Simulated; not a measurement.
**MnSi: biaxial strain +0.75 %, plane normal [111], relaxed out of plane**

Start from MnSi (space group P2_13, No. 198; a = 4.560 Å; ferromagnetic). Axes: x, y, z lie along the cube axes.

Modification: tensile biaxial strain of 0.75 % in the plane normal to [111], as in epitaxy on a mismatched substrate; the out-of-plane cell vector and the atoms relax.

Method: r2SCAN (plane waves to 500 eV, PAW, without spin-orbit coupling), earlier PAW set. Settings: 10×10×10 k-points, 0.05 eV Fermi–Dirac smearing.

The space group changes from P2_13 (No. 198) to R3 (No. 146) and the shortest interatomic distance decreases by 0.010 Å (2.321 Å → 2.311 Å). The energy rises by 1.4 meV/atom and the band gap stays zero. The magnetic state remains ferromagnetic and the largest site moment hardly moves (2.19 μB → 2.22 μB). The out-of-plane strain amounts to -0.56 % (rough) and the mean in-plane stress (compression positive) comes out as -2.5 GPa (rough).

Final structure (turned so that z lies along the plane normal):

```yaml
crystal:
  lattice:
    - [6.49759, 0.00000, 0.00000]
    - [3.24879, 5.62708, 0.00000]
    - [3.24879, -1.87569, 2.61801]
  atoms:
    - { symbol: Mn, position: [0.72199, 0.13900, 0.41701] }
    - { symbol: Mn, position: [0.77708, 0.36045, 0.86233] }
    - { symbol: Mn, position: [0.00014, 0.63941, 0.86233] }
    - { symbol: Mn, position: [0.49812, 0.86247, 0.86233] }
    - { symbol: Si, position: [0.31055, 0.84472, 0.53417] }
    - { symbol: Si, position: [0.19096, 0.65531, 0.15395] }
    - { symbol: Si, position: [0.99979, 0.34490, 0.15395] }
    - { symbol: Si, position: [0.50136, 0.15373, 0.15395] }
```

Cost of the whole job for the changed cell (relaxation, final SCF and bands): about 30 core-minutes (a rough figure).

The magnetic state is the one reached from the starting moments; the real material's order can differ, and small cells can't hold many antiferromagnetic ones. Without a gap, meshes like the base's 10×10×10 leave anisotropic stresses uncertain by several tenths of a GPa, and small strain energies with them. Whether these cells are dynamically stable was not tested.

The program is an electronic-structure code.
